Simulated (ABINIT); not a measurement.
Worked example: self-consistent single point of Hf (P-3m1, 2 atoms in the cell) in ABINIT.

Method of the run: PBE, norm-conserving pseudopotentials (PseudoDojo nc-sr-05 PBE standard) (plane waves; ABINIT 10.0.3).

```yaml
crystal:
  lattice:
    - [1.60298, -2.77643, 0.00000]
    - [1.60298, 2.77643, 0.00000]
    - [0.00000, 0.00000, 5.07525]
  atoms:
    - { symbol: Hf, position: [0.33333, 0.66667, 0.25985] }
    - { symbol: Hf, position: [0.66667, 0.33333, 0.75000] }
```

Reference input (self-consistent single point, DFT, PBE, plane waves, norm-conserving pseudopotentials (PseudoDojo nc-sr-05 PBE standard)): pseudos = [Hf.upf]; ecut = 29 Ha; occopt = 3; tsmear = 0.1 eV; ngkpt = 6 6 3; nshiftk = 1; shiftk = 0 0 0; potentials = PseudoDojo nc-sr-05 PBE standard; nband = 17; kptopt = 2; nstep = 50; tolvrs = 1e-11. This run's input differs from it in these lines:

```diff
@@ -18,6 +18,6 @@
 occopt 3
-tsmear 0.1 eV
+tsmear 1 eV
 nband 17
 kptopt 2
-ngkpt 6 6 3
+ngkpt 10 10 5
 nshiftk 1
```

Output (repeated stretches shortened):

```
--- !BeginCycle
solver: {iscf: 7, nstep: 50, nline: 4, wfoptalg: 0, }
tolerances: {tolvrs: 1.00E-11, }
...

     iter   Etot(hartree)      deltaE(h)  residm     vres2
 ETOT  1  -112.90640185874    -1.129E+02 1.436E-01 1.445E+01
 ETOT  2  -112.96078917020    -5.439E-02 1.783E-02 1.284E+00
 ETOT  3  -112.96104251014    -2.533E-04 1.264E-02 2.581E-01
 ETOT  4  -112.96109937421    -5.686E-05 4.003E-03 6.355E-02
 ETOT  5  -112.96112348607    -2.411E-05 4.203E-03 2.258E-04
   [... 41 lines left out ...]
 ETOT 47  -112.96116103580    -1.400E-08 8.404E-06 5.485E-08
 ETOT 48  -112.96116104867    -1.287E-08 1.449E-05 7.200E-08
 ETOT 49  -112.96116106051    -1.184E-08 7.051E-06 1.031E-07
 ETOT 50  -112.96116107144    -1.093E-08 1.212E-05 3.878E-08

 Cartesian components of stress tensor (hartree/bohr^3)
  sigma(1 1)= -2.73294974E-04  sigma(3 2)= -7.84026091E-08
  sigma(2 2)= -2.72759244E-04  sigma(3 1)=  5.37590751E-08
  sigma(3 3)= -4.31871760E-04  sigma(2 1)= -5.06700229E-09
 scprqt:  WARNING -
  nstep=   50 was not enough SCF cycles to converge;
  potential residual=  3.878E-08 exceeds tolvrs=  1.000E-11

 ----iterations are completed or convergence reached----

 reduced coordinates (array xred) for    2 atoms
       0.333333333300      0.666666666700      0.259852000000
       0.666666666700      0.333333333300      0.750000000000
   [... lines left out ...]
 Fermi (or HOMO) energy (hartree) =   0.38208   Average Vxc (hartree)=  -0.42797
   [... lines left out ...]
   0.10267
 prteigrs : prtvol=0 or 1, do not print more k-points.

--- !EnergyTerms
kinetic             :  2.91736658542045E+01
hartree             :  1.44317791728150E+01
xc                  : -2.85236432762077E+01
Ewald energy        : -7.78216723242848E+01
psp_core            :  3.45513403814561E+00
local_psp           : -5.88745899259637E+01
non_local_psp       :  5.44741135137158E+00
internal            : -1.12711915109919E+02
'-kT*entropy'       : -2.49245961516768E-01
total_energy        : -1.12961161071436E+02
total_energy_eV     : -3.07382951518614E+03
band_energy         : -1.36462624761841E+01
...

-Cartesian components of stress tensor (GPa)         [Pressure=  9.5905E+00 GPa]
- sigma(1 1)= -8.04061438E+00  sigma(3 2)= -2.30668401E-03
- sigma(2 2)= -8.02485267E+00  sigma(3 1)=  1.58164633E-03
- sigma(3 3)= -1.27061037E+01  sigma(2 1)= -1.49076329E-04

 Calculation completed.
```

The run ended unconverged after 50 iterations. Its 17 bands are also too few for a smearing of 1 eV: the highest band still holds about 0.1 electrons at some k-points, and ABINIT warned to add bands. The energy, stress and pressure above are therefore not reliable values for Hf.

The starting cell has typed, rounded lattice constants, without a prior relaxation at this level. Its lattice was rescaled by up to half a per cent. One atom was moved a little off its site on purpose.

Cost on one core of a shared machine: roughly 20 min.
